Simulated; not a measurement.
Response to strain in SrTe

The reference is SrTe in the rock salt structure (space group Fm-3m, No. 225; a = 6.607 Å). Axes: x, y, z lie along the cube axes.

Strains are applied to the cell and any free atomic positions relax; under biaxial strain the out-of-plane vector relaxes too.

Computed with PBEsol/PAW, scalar-relativistic without spin-orbit coupling.

```tsv
biaxial strain, plane normal [111], relaxed out of plane (%)	band gap (eV)
-2.5	1.40
-2.08	?
-1.67	1.46
-1.25	1.49
-0.83	1.52
-0.42	1.54
0	1.57
```

### Question
Fit E_g = E₀ + Dε (ε in %) to the rows shown and predict the withheld row.

### Answer
Least squares on the printed values gives E₀ = 1.57 eV, D = 67.5 meV per % of strain (largest residual 0.00 eV); this predicts 1.43 eV, and the run gives 1.43 eV, in agreement.

Spin-orbit coupling, missing from the scalar runs, can matter with Te. No phonon test of stability was made.
